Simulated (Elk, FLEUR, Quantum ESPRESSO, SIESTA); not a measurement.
**One structure in several programs: MgSe (Fm-3m, 2 atoms in the cell)**

Self-consistent single point.

```yaml
crystal:
  lattice:
    - [0.00000, 2.70256, 2.70256]
    - [2.70256, 0.00000, 2.70256]
    - [2.70256, 2.70256, 0.00000]
  atoms:
    - { symbol: Mg, position: [0.00000, 0.00000, 0.00000] }
    - { symbol: Se, position: [0.50000, 0.50000, 0.50000] }
```

Shared settings, as Quantum ESPRESSO writes them: occupations = fixed; noncolin = true; lspinorb = true; K_POINTS = automatic 9 9 9 0 0 0. Potentials and cutoffs stand in the table.

```json
[
 {"code": "Quantum ESPRESSO", "model": "PBE, spin-orbit coupling, PseudoDojo fully relativistic norm-conserving (PBE) pseudopotentials", "gap on the mesh (eV)": "1.847", "cutoff": "90 Ry"},
 {"code": "FLEUR", "model": "PBE, all-electron FLAPW (FLEUR), scalar-relativistic valence with spin-orbit coupling in second variation", "gap on the mesh (eV)": "2.074", "cutoff": "Kmax 4.3 1/bohr"},
 {"code": "SIESTA", "model": "GGA PBE with spin-orbit coupling, numerical atomic orbitals DZP, PseudoDojo PBE fully relativistic norm-conserving potentials (rewritten from UPF to PSML)", "gap on the mesh (eV)": "2.115", "cutoff": "grid 300 Ry"},
 {"code": "Elk", "model": "PBE, spin-orbit coupling in second variation, all-electron FP-LAPW, Elk's shipped species files, APW+lo basis with extra local orbitals", "gap on the mesh (eV)": "1.670", "cutoff": "rgkmax 7.5"}
]
```

Gaps are read on the mesh.

The spread over the programs that give each value: gap on the mesh within 0.445 eV.

SIESTA uses small atom-centred bases, whose incompleteness enters pressures, forces and empty levels differently from a plane-wave cutoff. FLEUR and Elk treat all electrons, but the usual bases taken here (sphere radii, linearisation, local orbitals, empty states) were not tested for convergence, so the values are no reference for the others.

The starting cell comes from a database of computed structures (which also holds hypothetical and non-ambient phases and stackings), without a prior relaxation at this level. Its lattice was rescaled by a random factor within 2.5 % of one.

Left out of this page: ABINIT (with a known weakness of the program).
